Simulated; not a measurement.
The complex Cu vacancy + N interstitial in fcc Cu (the Cu site; off centre in the vacancy) and its isolated parts, neutral cells.

The numbers are results of PBE, PAW (plane waves to 420 eV), not measurements. Set-up: 32-site cell; 6×6×6 shifted k-points; no Hubbard U; not converged in cell size; the relaxation kept the symmetry of the starting site.

```json
[
 {"defect": "Cu vacancy", "charge": "0", "E_f, elements as references (eV)": "1.11"},
 {"defect": "N interstitial", "charge": "0", "E_f, elements as references (eV)": "2.28"},
 {"defect": "Cu vacancy + N interstitial", "charge": "0", "E_f, elements as references (eV)": "2.92"}
]
```

Binding energy, the parts less the complex: 1.11 + 2.28 − (2.92) = 0.47 eV, bound.
